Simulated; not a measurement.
## TaN under a change: biaxial strain +0.36 %, plane normal [001], relaxed out of plane

The reference is TaN in the rock salt structure (space group Fm-3m, No. 225; a = 4.4165 Å; relaxed with 0.1 eV smearing). Axes: x, y, z lie along the cube axes.

Now apply this change: tensile biaxial strain of 0.36 % in the plane normal to [001], as in epitaxy on a mismatched substrate; the out-of-plane cell vector and the atoms relax.

Computed with PBE (PAW; 420 eV plane waves; no spin-orbit coupling), earlier PAW set. k-mesh 23×23×23 (Γ-centred); smearing 0.1 eV (Fermi–Dirac).

```tsv
quantity	base	changed	shift
volume per atom	10.77 Å³	10.83 Å³	+0.06 Å³
shortest interatomic distance	2.208 Å	2.205 Å	-0.003 Å
energy relative to the base (free energy F)	0 meV/atom	+0.7 meV/atom	+0.7 meV/atom
pressure (mean of the normal stresses, compression positive)	0.0 GPa	-1.9 GPa	-1.9 GPa
band gap	zero	zero	–
out-of-plane strain	–	-0.13 %	–
mean in-plane stress (compression positive)	–	-2.8 GPa	–
```

Final structure (turned so that z lies along the plane normal):

```
CELL_PARAMETERS angstrom
      3.13418     0.00000     0.00000
      0.00000     3.13418     0.00000
      1.56709    -1.56709     2.20529
ATOMIC_POSITIONS crystal
  N  0.00000 0.00000 0.00000
  Ta 0.50000 0.50000 0.00000
```

Whether these cells are dynamically stable was not tested. The final runs are not spin-polarised. This is not the structure that TaN has at room temperature and ambient pressure.
